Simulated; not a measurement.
Output of an unnamed-code run (abridged):

```
WARN the atoms were moved onto the symmetric positions of the space group found under crystal.symmetry.tolerance 1.0e-5 (fractional …
WARN basis.ecutwfc = 420 eV, the default
WARN dft: RAYON_NUM_THREADS=1 ignored (pool sized by the plan → 1); use --threads N
Pseudopotentials: kind: paw
Pseudopotential: Ba, paw, valence charge 10
Pseudopotential: Mg, paw, valence charge 10
Pseudopotential: Sb, paw, valence charge 15
Crystal: 5 atoms, lattice volume = 163.635 Å³
Basis set: ecut = 420 eV, 3135 PW (Γ)
Bands: 36, of which v1, the nominal top of the filled ones, is band 30 counted from 1 (29 counted from 0)
Symmetry: 12 space group operations
Space group: P-3m1 (ITA 164), of the structure as read, at distance tolerance 5.5e-5 Å
k-points: 17 of 108
PAW frozen core: Ba, regenerated for the run's functional, and the local potential with it
PAW frozen core: Mg, regenerated for the run's functional, and the local potential with it
PAW frozen core: Sb, regenerated for the run's functional, and the local potential with it
Initial density: superposition of atomic densities (chi_scale 0.1, normalization cell, long waves kept (reshape's long-wave potential 0.06 eV rms))
Initial wavefunctions: pseudopotential atomic-orbital guess
Eigensolver: davidson
Functional: x = slater, c = lda
SCF iter   1: F=—  HF=-22260.011031 eV  |F-HF|=—  |Δ(HF+E_count)|=         —  Δρ=2.96e-2  dr2=6.18e0  ethr=3.10e-3  ⟨swp⟩=5.2  Hψ=2338  notcnv=0  defer=57
all-band conjugate gradients solve this SCF's bands
preconditioner: auto → Resta (q_TF=auto, 2.308 Å⁻¹)
SCF iter   2: F=—  HF=-22258.792378 eV  |F-HF|=—  |Δ(HF+E_count)|=    1.22e0  Δρ=1.35e-2  dr2=5.86e-1  ethr=3.10e-3  ⟨swp⟩=3.1  Hψ=1255  notcnv=0  defer=56
SCF iter   3: F=—  HF=-22258.691411 eV  |F-HF|=—  |Δ(HF+E_count)|=   1.01e-1  Δρ=5.77e-3  dr2=8.57e-2  ethr=9.76e-4  ⟨swp⟩=3.2  Hψ=736  notcnv=0  defer=67
SCF iter   4: F=—  HF=-22258.676881 eV  |F-HF|=—  |Δ(HF+E_count)|=   1.45e-2  Δρ=9.71e-4  dr2=3.14e-3  ethr=1.43e-4  ⟨swp⟩=3.0  Hψ=896  notcnv=0  defer=67
SCF iter   5: F=—  HF=-22258.677008 eV  |F-HF|=—  |Δ(HF+E_count)|=   1.27e-4  Δρ=2.81e-4  dr2=1.89e-4  ethr=5.23e-6  ⟨swp⟩=2.8  Hψ=1026  notcnv=0  defer=67
SCF iter   6: F=—  HF=-22258.677024 eV  |F-HF|=—  |Δ(HF+E_count)|=   1.61e-5  Δρ=1.06e-4  dr2=3.36e-5  ethr=3.15e-7  ⟨swp⟩=2.0  Hψ=1049  notcnv=0  defer=67
SCF iter   7: F=—  HF=-22258.676991 eV  |F-HF|=—  |Δ(HF+E_count)|=   3.32e-5  Δρ=2.89e-5  dr2=3.08e-6  ethr=5.60e-8  ⟨swp⟩=2.0  Hψ=964  notcnv=0  defer=66
SCF iter   8: F=—  HF=-22258.676992 eV  |F-HF|=—  |Δ(HF+E_count)|=   2.81e-7  Δρ=8.71e-6  dr2=2.03e-7  ethr=5.13e-9  ⟨swp⟩=2.0  Hψ=946  notcnv=0  defer=66
SCF iter   9: F=-22258.676992 eV  HF=-22258.676992 eV  |F-HF|=1.26e-9  |Δ(HF+E_count)|=   6.11e-8  Δρ=2.29e-6  dr2=1.29e-8  ethr=1.67e-10  ⟨swp⟩=14.1  Hψ=3610  notcnv=0
SCF 1 converged in 9 iterations: F = -22258.676992 eV  dr2 = 1.29e-8
SCF converged after 9 iterations
Free energy (F): -22258.676992 eV
Harris-Foulkes:  -22258.676992 eV  (|F-HF|=1.26e-9)
Internal energy: -22258.676992 eV  (E = F + TS)
E sigma→0 (E₀):  -22258.676992 eV
Fermi energy:    6.535268 eV
--- Per-component energies (eV) ---
  E_band       = -1159.157722
  E_kinetic    = 629.391584
  E_local      = -7812.823393  (includes V_loc(G=0)·N_el)
  E_nonlocal   = 1278.989061
  E_hartree    = 2994.104213
  E_xc         = -444.669385
  E_vxc        = -377.618356  (∫ρ·V_xc dr)
  E_paw        = -14384.722019  (= ΣΔE_a)
  E_vpaw       = -865.301406  (= ΣTr[D̂ρ^β])
  E_aug_tail   = -0.000041  (compensation charges beyond the density's cutoff)
  E_ewald      = -4520.648112
  E_core_change = 1.701100  (= ΣΔE_core)
  E_smearing   = -0.000000  (= −TS)
  E_closure    = -0.000000  (closes the sum)
  Σ components = -22258.676992   (vs F -22258.676992, Δ=0.00e0)
--- Forces (eV/Å), atoms counted from 1 ---
  atom   1  Ba     0.00000000     0.00000000     0.00000000
  atom   2  Mg     0.00000000     0.00000000    -0.02310220
  atom   3  Mg     0.00000000    -0.00000000     0.02310220
  atom   4  Sb     0.00000000     0.00000000     0.07822452
  atom   5  Sb     0.00000000    -0.00000000    -0.07822452
  max |Σ_I F_I| component: 1.39e-17 eV/Å
--- Stress (GPa, compression-positive) ---
       -2.373703       0.000000       0.000000
       -0.000000      -2.373703       0.000000
        0.000000       0.000000      -2.607753
  P = ⅓ Tr σ = -2.4517 GPa (-24.517 kbar)
  The stress holds the Pulay correction. Without it, at fixed plane waves, as pw.x and ABINIT print it: P = -2.4642 GPa
--- Band table (eV; the first three rows and the last of 17) ---
  k-point 0: bands = ["-68.6181", "-68.6176", "-36.0462", "-36.0436", "-36.0436", "-36.0431", "-36.0406", "-36.0406", "-21.2373", "-21.0328", "-21.0328", "-21.0323", "-21.0323", "-21.0274", "-21.0272", "-21.0163", "-21.0163", "-21.0161", "-21.0161", [...]
  k-point 1: bands = ["-68.6181", "-68.6176", "-36.0462", "-36.0436", "-36.0436", "-36.0431", "-36.0406", "-36.0406", "-21.2373", "-21.0329", "-21.0329", "-21.0322", "-21.0322", "-21.0273", "-21.0272", "-21.0163", "-21.0163", "-21.0162", "-21.0162", [...]
  k-point 2: bands = ["-68.6181", "-68.6176", "-36.0462", "-36.0443", "-36.0437", "-36.0424", "-36.0406", "-36.0406", "-21.2385", "-21.0329", "-21.0327", "-21.0321", "-21.0292", "-21.0272", "-21.0265", "-21.0163", "-21.0163", "-21.0160", "-21.0156", [...]
  k-point 16: bands = ["-68.6179", "-68.6179", "-36.0458", "-36.0458", "-36.0441", "-36.0411", "-36.0411", "-36.0403", "-21.2422", "-21.0326", "-21.0326", "-21.0326", "-21.0266", "-21.0266", "-21.0195", "-21.0161", "-21.0161", "-21.0161", [...]
```

The structure:

```xyz
5
Lattice="4.7985 0.0000 0.0000 -2.3993 4.1557 0.0000 0.0000 0.0000 8.2059" Properties=species:S:1:pos:R:3 pbc="T T T"
Ba     0.0000     0.0000     0.0000
Mg     2.3993     1.3852     3.0908
Mg     0.0000     2.7704     5.1151
Sb     2.3993     1.3852     5.9945
Sb     0.0000     2.7704     2.2114
```

What input produced this log?

Other spellings and defaults could give the same log, and not every line can be read from it. The input that was run (DFT, LDA (PW92), plane waves, PAW files made with PBE):

Unnamed-code input:
```yaml
# Ba(MgSb)2
crystal:
  lattice:
    - [4.798540, 0.000000, 0.000000]
    - [-2.399270, 4.155658, 0.000000]
    - [0.000000, 0.000000, 8.205900]
  atoms:
    - { symbol: Ba, position: [0.000000, 0.000000, 0.000000] }
    - { symbol: Mg, position: [0.666667, 0.333333, 0.376660] }
    - { symbol: Mg, position: [0.333333, 0.666667, 0.623340] }
    - { symbol: Sb, position: [0.666667, 0.333333, 0.730510] }
    - { symbol: Sb, position: [0.333333, 0.666667, 0.269490] }
kpoints:
  mp_grid: { grid: [6, 6, 3] }
hamiltonian:
  xc: lda
  pseudopotentials: { paw: { folder: ./paw }, kind: paw }
scf:
  occupations: { method: fixed }
output:
  forces: true
  eigenvalues: true
  stress: true
```

The starting cell comes from a database of computed structures (which also holds hypothetical and non-ambient phases and stackings), without a prior relaxation at this level. Spin-orbit coupling is off. The unnamed code's pressure includes its estimate of the finite-basis (Pulay) stress.

The unnamed code is an electronic-structure program.
